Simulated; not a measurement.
Pair distribution function (Ga-N) of GaN (wurtzite), cell Ga48N48, started from the crystal, above the temperature where the real material decomposes or loses its volatile element at ambient pressure [in the run: it stayed crystalline; mean temperature 1229 K (target 1250 K); density 5.74 g/cm³, volume +6 % from the start crystal's; mean pressure -0.5 GPa against a target of 0; under uneven stress (diagonal components 1.2 GPa apart); Γ point only, which a denser mesh shifts by 0.2 GPa in pressure and 0.03 eV/Å in forces], from MD at 1229 K. Computed with PBE (plane waves, PAW). Volume per atom 12.10 Å³, mean pressure -0.5 GPa.

```
r (Å) | g(r)
     1.18 |  0.00
     1.22 |  0.00
     1.26 |  0.00
     1.30 |  0.00
     1.34 |  0.00
     1.38 |  0.00
     1.42 |  0.00
     1.46 |  0.00
     1.50 |  0.00
     1.54 |  0.00
     1.58 |  0.00
     1.62 |  0.00
     1.66 |  0.00
     1.70 |  0.02
     1.74 | # 0.15
     1.78 | ### 0.70
     1.82 | ####### 1.86
     1.86 | ############### 3.85
     1.90 | ######################## 6.08
     1.94 | ############################## 7.63
     1.98 | ############################# 7.50
     2.02 | ########################## 6.66
     2.06 | ##################### 5.28
     2.10 | ############## 3.60
     2.14 | ######### 2.30
     2.18 | ##### 1.37
     2.22 | ### 0.81
     2.26 | # 0.37
     2.30 | # 0.19
     2.34 |  0.09
     2.38 |  0.05
     2.42 |  0.03
     2.46 |  0.01
     2.50 |  0.00
     2.54 |  0.00
     2.58 |  0.00
     2.62 |  0.00
     2.66 |  0.00
     2.70 |  0.00
     2.74 |  0.01
     2.78 |  0.01
     2.82 |  0.01
     2.86 |  0.04
     2.90 |  0.05
     2.94 |  0.08
     2.98 |  0.12
     3.02 | # 0.15
     3.06 | # 0.19
     3.10 | # 0.25
     3.14 | # 0.32
     3.18 | # 0.37
     3.22 | # 0.37
     3.26 | # 0.37
     3.30 | ## 0.42
     3.34 | ## 0.43
     3.38 | ## 0.44
     3.42 | ## 0.48
     3.46 | ## 0.57
     3.50 | ### 0.69
     3.54 | ### 0.88
     3.58 | #### 1.14
     3.62 | ###### 1.52
     3.66 | ####### 1.89
     3.70 | ######### 2.27
     3.74 | ########## 2.62
     3.78 | ########### 2.79
     3.82 | ########### 2.92
     3.86 | ########### 2.80
     3.90 | ########## 2.52
     3.94 | ######### 2.19
     3.98 | ####### 1.71
     4.02 | ##### 1.31
     4.06 | #### 0.94
     4.10 | ## 0.60
     4.14 | # 0.37
     4.18 | # 0.25
     4.22 | # 0.20
     4.26 | # 0.18
     4.30 | # 0.22
     4.34 | # 0.30
     4.38 | ## 0.45
     4.42 | ### 0.65
     4.46 | ### 0.83
     4.50 | #### 1.04
     4.54 | ##### 1.23
     4.58 | ##### 1.37
     4.62 | ###### 1.41
     4.66 | ###### 1.43
     4.70 | ###### 1.43
     4.74 | ###### 1.44
```

Problem. State where the first shell ends and the number of neighbours in it.

Solution. g is nil to two decimals from 2.5 to 2.7 Å, so any cut there serves; 4.0 N round each Ga and 4.0 Ga round each N in the shell, from n = 4πρ∫r²g(r)dr, where ρ is the number density of the neighbouring species alone (half that of all atoms).
